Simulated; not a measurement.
## Smallest direct gap on the k points sampled of 1T (CdI2-type) MgI2 at several levels of theory

No measured gap is used here.

```
level (code)           value (eV)
---------------------  ----------
LDA+SOC             3.08
PBE                 3.70
r²SCAN                 …
Hartree–Fock       11.05
G0W0@HSE06          5.83
```

Problem. Some entries are withheld; supply them.

Solution. 
- r²SCAN, value (eV): 4.52

The smallest gap computed at each level is indirect: LDA+SOC 2.98, PBE 3.49, r²SCAN 4.11, Hartree–Fock 10.50, G0W0@HSE06 5.77 eV. The G0W0 indirect gap is uncertain by about 0.12 eV, so at that level the order of the two gaps is not settled. Computed values are for a static lattice. Spin–orbit coupling is included only where a level's name says +SOC; with heavier elements it mostly lowers gaps and can invert bands.  G0W0@HSE06: GW on a hybrid start was not checked against another program. Values are at the measured cell. Cutoffs and k meshes differ between the levels. The program's density-functional and Hartree–Fock values are scalar-relativistic unless marked +SOC, with PAW data made under PBE.
